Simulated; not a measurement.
A junction of AlN and GaN (wurtzite type) with the (11-20) plane, the lattice of AlN, plain interfaces has a valence offset of +0.83 eV and a conduction offset of -1.35 eV (GaN less AlN; cell of 7/7 layers).

Plane-wave PAW runs of the program at 420 eV without spin–orbit coupling: superlattices relaxed at PBE give the line-up of the potential, and HSE06 the edges of the strained bulks, on coarser meshes and at the points of PBE's edges. Conduction edges are the lowest valleys, and lattices are PBE's, which mostly lie over measured ones. Materials are held in the type named, stable or not, and perovskites are cubic and untilted by symmetry.

The pair is picked from cases where an offset moves by 0.05 eV or more; larger jumps than 0.2 eV per 1 % of strain, or 0.6 eV, are left out as doubtful line-ups.

Q: How do they change on going to the lattice of GaN, all else kept?

A: The valence offset moves by -0.21 eV to +0.62 eV, and the conduction offset moves by +0.16 eV to -1.19 eV.
